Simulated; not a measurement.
# (B,Al)N: AlBN2

A 32-atom cell of (B,Al)N started in the wurtzite structure, site fractions B 0.500, Al 0.500, short-range order -0.25 in the first shell of the mixed sites (0 is random, a negative value favours unlike neighbours), space group P1 at the end.

The mixing enthalpy is taken against the end members in the wurtzite type (which need not be the stable form of BN), relaxed in the same cell and mesh.

These are PBE (plane waves to 420 eV, PAW) values and carry that method's errors. Spin–orbit coupling is left out; PBE gaps are too small against experiment. Its k-point mesh 4×4×2, Fermi–Dirac width 0.01 eV.

```
Item                                                                                               Value
----------------------------------------------------------  --------------------------------------------
volume per atom                                                                                  8.21 Å³
B–N bonds                                                   1.643 Å on average, from 1.508 to 1.815 (32)
Al–N bonds                                                  1.864 Å on average, from 1.814 to 1.917 (32)
mixing enthalpy per site of the mixed sublattice                                                 550 meV
departure of the mean lattice parameter from Vegard's line                                        +0.5 %
PBE gap over the mesh and listed points off it                                                   4.21 eV
```

```
CELL_PARAMETERS angstrom
      5.75079    -0.04686    -0.00313
     -2.91605     4.99723    -0.01431
     -0.00372    -0.03254     9.18375
ATOMIC_POSITIONS crystal
  B  0.17523 0.32088 0.99430
  B  0.16321 0.32168 0.50446
  Al 0.16730 0.83967 0.00525
  Al 0.16594 0.84622 0.49067
  Al 0.66473 0.32910 0.99544
  Al 0.66144 0.33573 0.49598
  B  0.66976 0.81429 0.00445
  B  0.67624 0.84487 0.50275
  B  0.32300 0.17703 0.25241
  B  0.32550 0.16197 0.75189
  Al 0.33556 0.65482 0.24923
  Al 0.33863 0.66592 0.74518
  Al 0.83790 0.16148 0.24631
  B  0.83800 0.15336 0.74762
  B  0.82281 0.67767 0.25445
  Al 0.83291 0.67397 0.74878
  N  0.18091 0.31067 0.16898
  N  0.15783 0.30421 0.68111
  N  0.15417 0.84605 0.20985
  N  0.18706 0.86877 0.69493
  N  0.65144 0.34314 0.20371
  N  0.65857 0.30815 0.70120
  N  0.68199 0.81633 0.17633
  N  0.68735 0.86621 0.67440
  N  0.31260 0.19347 0.42479
  N  0.31665 0.18002 0.92342
  N  0.34150 0.65339 0.45438
  N  0.34746 0.65151 0.95207
  N  0.84781 0.15818 0.44766
  N  0.85028 0.15179 0.93063
  N  0.80929 0.68918 0.42946
  N  0.81691 0.68029 0.94590
```
